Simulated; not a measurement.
The parent structure is Sb (space group I4_132, No. 214; a = 7.982 Å; a hypothetical phase, not in the database extracts checked; relaxed with 0.1 eV smearing). Axes: x, y, z lie along the cube axes.

The values are results of Kohn–Sham DFT with the PBEsol functional, run with PAW and 420 eV plane waves, no spin-orbit coupling, not measurements.

Before the change:

| Quantity | Value |
|---|---|
| Volume per atom | 63.57 Å³ |

One thing is altered: biaxial strain −0.61 %, plane normal [001], relaxed out of plane (Cartesian); in-plane vectors clamped, the third vector and the atoms free.

Problem. Estimate the effect on the volume per atom.

Solution. The volume per atom rises by 0.055 Å³, from 63.57 Å³ to 63.63 Å³.

Problem. How does this affect the in-plane stress?

Solution. The mean in-plane stress (compression positive) goes from −0.007 GPa to −0.045 GPa. A stable crystal would push back against the in-plane compression; this one is under slight tension instead, a sign that the cubic cell is elastically unstable against this tetragonal distortion.

Phonons were not computed for these cells.
